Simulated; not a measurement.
Step 2 of the relaxation of Cl on the Si site in silicon, charge +1: positions (Å) and forces (eV/Å). Method: PBE, PAW (plane waves to 420 eV). 2×2×2 shifted k-points, no spin polarisation. The relaxation began from the geometry relaxed at the charge before, with small random moves.

```
64
Lattice="10.9400 0.0000 0.0000 0.0000 10.9400 0.0000 0.0000 0.0000 10.9400" Properties=species:S:1:pos:R:3:forces:R:3 pbc="T T T"
Cl    -0.1153     0.0845    -0.0796    0.0106    0.0004    0.0024
Si    -0.0325     2.7664     2.7708    0.0679   -0.0549   -0.1136
Si     1.5506     1.5535     1.5499   -0.1341    0.0054    0.1244
Si     1.3693     4.1081     4.1142    0.0331    0.0365    0.0298
Si     2.7503    -0.0284     2.7614    0.0776    0.0315   -0.0299
Si     2.7520     2.7552    -0.0203    0.0947    0.0582   -0.1090
Si     4.1061     1.3728     4.1131   -0.0017   -0.0176   -0.0203
Si     4.1023     4.1092     1.3779   -0.0001   -0.0165   -0.0336
Si    -0.0034     0.0005     5.4733   -0.0044    0.0027   -0.0168
Si     0.0237     2.7571     8.1931   -0.0564   -0.0576   -0.1010
Si     1.3668     1.3674     6.8270   -0.0068    0.0325    0.0397
Si     1.3638     4.1115     9.5708    0.0405    0.0525    0.0775
Si     2.7506     0.0244     8.1922    0.1314    0.1056   -0.1493
Si     2.7380     2.7381     5.4709   -0.0398   -0.0103    0.0032
Si     4.1172     1.3694     9.5721   -0.0506   -0.0077    0.0455
Si     4.0986     4.1023     6.8430    0.0200    0.0342   -0.0261
Si    -0.0058     5.4694     0.0008    0.0208   -0.0165   -0.0014
Si     0.0151     8.1919     2.7496    0.1700   -0.0900    0.1158
Si     1.3639     6.8251     1.3687   -0.0541   -0.0189    0.0568
Si     1.3671     9.5757     4.1158   -0.0724   -0.0810    0.0159
Si     2.7320     5.4672     2.7390   -0.0242    0.0152    0.0174
Si     2.7505     8.1822     0.0377    0.0393    0.0382   -0.1145
Si     4.0974     6.8385     4.1031    0.0334   -0.0274    0.0162
Si     4.1141     9.5686     1.3764   -0.0303    0.0247   -0.0094
Si    -0.0014     5.4728     5.4752   -0.0258   -0.0353   -0.0179
Si    -0.0335     8.1845     8.1823    0.0072   -0.0871   -0.0100
Si     1.3707     6.8306     6.8337   -0.0049    0.0274    0.0362
Si     1.5552     9.3859     9.3748   -0.0459   -0.1180    0.1727
Si     2.7346     5.4733     8.2085   -0.0124    0.0002   -0.0166
Si     2.7338     8.2026     5.4739   -0.0332   -0.0049   -0.0210
Si     4.1064     6.8319     9.5709   -0.0268    0.0116    0.0434
Si     4.1019     9.5631     6.8328   -0.0158    0.0620    0.0461
Si     5.4667    -0.0032     0.0042    0.0152    0.0141   -0.0053
Si     5.4605     2.7369     2.7369    0.0398   -0.0142    0.0194
Si     6.8252     1.3675     1.3705   -0.0933   -0.0144    0.0430
Si     6.8349     4.0996     4.1047   -0.0123    0.0050    0.0144
Si     8.1710     0.0311     2.7703    0.0771   -0.0900   -0.0638
Si     8.1815     2.7493     0.0346    0.0031    0.0862   -0.0905
Si     9.5695     1.3714     4.1161   -0.0215   -0.0214    0.0651
Si     9.5661     4.1161     1.3731   -0.0035    0.0079    0.0147
Si     5.4658    -0.0010     5.4788    0.0025   -0.0158   -0.0340
Si     5.4700     2.7381     8.2035    0.0141    0.0059    0.0151
Si     6.8286     1.3729     6.8356    0.0277   -0.0036    0.0270
Si     6.8300     4.1061     9.5709    0.0374   -0.0388    0.0197
Si     8.1840    -0.0209     8.1882   -0.0506   -0.0491   -0.0332
Si     8.2011     2.7354     5.4791   -0.0200    0.0100   -0.0477
Si     9.4276     1.5054     9.4371    0.0293    0.0516    0.0182
Si     9.5626     4.1068     6.8355    0.0503   -0.0151    0.0225
Si     5.4667     5.4664     0.0041   -0.0050   -0.0002   -0.0083
Si     5.4729     8.2020     2.7400   -0.0328   -0.0068    0.0169
Si     6.8250     6.8290     1.3768    0.0179   -0.0031   -0.0215
Si     6.8261     9.5654     4.1138   -0.0074    0.0243    0.0267
Si     8.1969     5.4762     2.7411    0.0146   -0.0320    0.0018
Si     8.1726     8.1725    -0.0301    0.0181    0.0594    0.1034
Si     9.5639     6.8341     4.1096    0.0091    0.0088   -0.0021
Si     9.3884     9.3917     1.5475   -0.2042    0.1132   -0.0726
Si     5.4666     5.4688     5.4714   -0.0020    0.0158    0.0137
Si     5.4593     8.2048     8.2051    0.0512   -0.0169    0.0034
Si     6.8353     6.8378     6.8426   -0.0432   -0.0184   -0.0205
Si     6.8238     9.5706     9.5739   -0.0289    0.0110   -0.0347
Si     8.2007     5.4646     8.2036   -0.0246    0.0188    0.0266
Si     8.1974     8.2023     5.4691    0.0180   -0.0006    0.0146
Si     9.5645     6.8240     9.5752    0.0451   -0.0174   -0.0635
Si     9.5671     9.5706     6.8274   -0.0273    0.0311   -0.0221
```

The cell's energy here lies 0.012 eV above the relaxed end, reached after 4 steps.
